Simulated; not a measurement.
Antifluorite Li₂Te, treated with rVV10 (plane waves, PAW).

Settings: plane-wave cutoff 520 eV, 10×10×10 k mesh, Fermi–Dirac smearing 0.01 eV, scalar-relativistic PAW data made under PBE.

The volume scan:

```json
[
 {"V (Å³/atom)": "21.743", "E − E_lowest (meV/atom)": "7.60", "P (GPa)": "1.846"},
 {"V (Å³/atom)": "22.206", "E − E_lowest (meV/atom)": "3.27", "P (GPa)": "1.169"},
 {"V (Å³/atom)": "22.668", "E − E_lowest (meV/atom)": "0.79", "P (GPa)": "0.556"},
 {"V (Å³/atom)": "23.131", "E − E_lowest (meV/atom)": "0.00", "P (GPa)": "0.000"},
 {"V (Å³/atom)": "23.593", "E − E_lowest (meV/atom)": "0.74", "P (GPa)": "-0.504"},
 {"V (Å³/atom)": "24.056", "E − E_lowest (meV/atom)": "2.86", "P (GPa)": "-0.960"},
 {"V (Å³/atom)": "24.519", "E − E_lowest (meV/atom)": "6.24", "P (GPa)": "-1.375"}
]
```

### Question
Fit the third-order Birch–Murnaghan equation and give B0 and B′.

### Answer
V0 = 23.131 Å³/atom, B0 = 26.4 GPa, B′ = 3.9 (fit to the energies at full precision).

Measured, for comparison: equilibrium volume per atom 23.06 Å³/atom (temperature not stated, not corrected to a static lattice; as tabulated in Syrotyuk et al. (2015), arXiv:1510.06546). Computed (rounded) less measured: equilibrium volume per atom +0.3 %.

Spin–orbit coupling is not included.

Computed values are for the static lattice.
